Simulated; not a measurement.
Worked example: relaxation of the atoms of NaNbO₃ (P1, 10 atoms in the cell).

Level of theory: LDA (PW92), default PAW files made with PBE (plane waves).

The change in words: atoms moved at random; scf.convergence.dr2_threshold: default (1e-07 eV) → 0.001 eV; relax: default → atoms; relax.f_tol: default → 0.03 eV/Å. Reference geometry:
```
CELL_PARAMETERS angstrom
      5.56896     0.00000     0.00000
      0.00000     5.56896     0.00000
      0.00000     0.00000     3.94408
ATOMIC_POSITIONS crystal
  Nb 0.00000 0.00000 0.00000
  Nb 0.50000 0.50000 0.00000
  Na 0.00000 0.50000 0.50000
  Na 0.50000 0.00000 0.50000
  O  0.00000 0.00000 0.50000
  O  0.50000 0.50000 0.50000
  O  0.27190 0.22810 0.00000
  O  0.77190 0.27190 0.00000
  O  0.72810 0.77190 0.00000
  O  0.22810 0.72810 0.00000
```

Reference input (self-consistent single point, DFT, LDA (PW92), plane waves, default PAW files made with PBE): kpoints.mp_grid.grid = 4 4 6; hamiltonian.xc = lda; hamiltonian.pseudopotentials = {kind: paw} (the program's default PAW files); scf.occupations.method = fermi_dirac; scf.occupations.width = 0.05 eV. This run's input differs from it in these lines:

Input:
```diff
@@ -6,12 +6,12 @@
   atoms:
-    - { symbol: Nb, position: [0.00000000, 0.00000000, 0.00000000] }
-    - { symbol: Nb, position: [0.50000000, 0.50000000, 0.00000000] }
-    - { symbol: Na, position: [0.00000000, 0.50000000, 0.50000000] }
-    - { symbol: Na, position: [0.50000000, 0.00000000, 0.50000000] }
-    - { symbol: O, position: [0.00000000, 0.00000000, 0.50000000] }
-    - { symbol: O, position: [0.50000000, 0.50000000, 0.50000000] }
-    - { symbol: O, position: [0.27190000, 0.22810000, 0.00000000] }
-    - { symbol: O, position: [0.77190000, 0.27190000, 0.00000000] }
-    - { symbol: O, position: [0.72810000, 0.77190000, 0.00000000] }
-    - { symbol: O, position: [0.22810000, 0.72810000, 0.00000000] }
+    - { symbol: Nb, position: [0.00122600, 0.00179100, 0.00083800] }
+    - { symbol: Nb, position: [0.49526200, 0.50004600, -0.00580400] }
+    - { symbol: Na, position: [-0.00210600, 0.49791700, 0.49884800] }
+    - { symbol: Na, position: [0.50179000, -0.00244900, 0.49982200] }
+    - { symbol: O, position: [0.00425100, -0.00133000, 0.50457800] }
+    - { symbol: O, position: [0.49839400, 0.49242200, 0.50316700] }
+    - { symbol: O, position: [0.27022800, 0.22687000, 0.00354300] }
+    - { symbol: O, position: [0.77198400, 0.27427300, -0.00211300] }
+    - { symbol: O, position: [0.73015300, 0.77366000, 0.00311000] }
+    - { symbol: O, position: [0.22881800, 0.73680100, -0.00599100] }
 kpoints:
@@ -27,2 +27,6 @@
     width: 0.05
+  convergence:
+    dr2_threshold: 1.0e-03 eV
+relax:
+  f_tol: 0.03
 output:
```

Output (repeated stretches shortened):

```
   [... SCF lines of the steps left out ...]
relax step   1: F+E_penalty+E_count = -15160.24302856 eV  Δ(F+E_penalty+E_count) = +0.000e0 eV  max|allowed force component| = 8.111e-1 eV/Å  Δτ_max = 0.0000 Å  (6 SCF iters, accepted)
relax step   2: F+E_penalty+E_count = -15160.28711501 eV  Δ(F+E_penalty+E_count) = -4.409e-2 eV  max|allowed force component| = 1.446e-1 eV/Å  Δτ_max = 0.0510 Å  (4 SCF iters, accepted)
relax step   3: F+E_penalty+E_count = -15160.29737078 eV  Δ(F+E_penalty+E_count) = -1.026e-2 eV  max|allowed force component| = 1.533e-1 eV/Å  Δτ_max = 0.0261 Å  (3 SCF iters, accepted)
   [... lines left out ...]
relax step  10: F+E_penalty+E_count = -15160.40424647 eV  Δ(F+E_penalty+E_count) = -1.591e-2 eV  max|allowed force component| = 2.297e-1 eV/Å  Δτ_max = 0.0750 Å  (5 SCF iters, accepted)
relax step  11: F+E_penalty+E_count = -15160.41961508 eV  Δ(F+E_penalty+E_count) = -1.537e-2 eV  max|allowed force component| = 6.392e-2 eV/Å  Δτ_max = 0.1125 Å  (5 SCF iters, accepted)
relax step  12: F+E_penalty+E_count = -15160.42079266 eV  Δ(F+E_penalty+E_count) = -1.178e-3 eV  max|allowed force component| = 6.220e-3 eV/Å  Δτ_max = 0.0258 Å  (4 SCF iters, accepted)
Stability not checked: this state was not tested for a lower state beside it, because too few of the mixer's solves of this state at the end of the SCF gave a …
Free energy (F): -15160.420793 eV
Internal energy: -15160.420793 eV  (E = F + TS)
E sigma→0 (E₀):  -15160.420793 eV
Fermi energy:    8.060232 eV
--- Forces (eV/Å), atoms counted from 1 ---
  atom   1  Nb     0.00058712    -0.00398028    -0.00487307
  atom   2  Nb    -0.00285179    -0.00583918     0.00093476
  atom   3  Na     0.00192771     0.00062644     0.00524485
  atom   4  Na     0.00413291     0.00318801     0.00639358
  atom   5  O      0.00197148    -0.00133683     0.00394169
  atom   6  O     -0.00015736     0.00054780    -0.00125928
   [... lines left out ...]
    - { symbol: O, position: [0.29359680039134145, 0.22319119810409194, 0.004610576896537835] }
    - { symbol: O, position: [0.7962291913906686, 0.3087119147254992, 0.0034912703773660463] }
    - { symbol: O, position: [0.703774741249673, 0.8086102824580997, 0.003868968017978949] }
    - { symbol: O, position: [0.2064894795523858, 0.7232838526120549, 0.004683719470747201] }
```

The run converged.  The full log also holds: “iter 5 did not close the SCF: its close was put off for the readings that it lacked (scf_convergence_deferred on its scf_iter line)”.

Summary of the result:
```
Item                                                       Value
------------------------------------------------  --------------
Free energy E − TS (on the zero of these files)   -15160.4208 eV
Top of the valence band (on the code's own zero)         6.97 eV
Gap on the k-point mesh                                  2.10 eV
Pressure                                               -6.34 GPa
Largest force (vector length)                         0.008 eV/Å
Relaxation steps                                              12
```

The starting cell comes from a database of published, mostly measured structures (it also holds non-ambient and calculated ones), without a prior relaxation at this level. It is the cell of the high-temperature tetragonal phase (P4/mbm), measured at 888 K. For this run, on top of that: atoms moved at random. Only the atoms relaxed, in that fixed cell, so the result is not the room-temperature structure of NaNbO₃. The program's pressure includes its estimate of the finite-basis (Pulay) stress. Without the estimate this run gives -7.11 GPa. Both pressures are rough, since the SCF threshold of 0.001 eV is far looser than the 1e-9 eV advised for a stress.

Cost on one core of a shared machine: roughly 5 min.
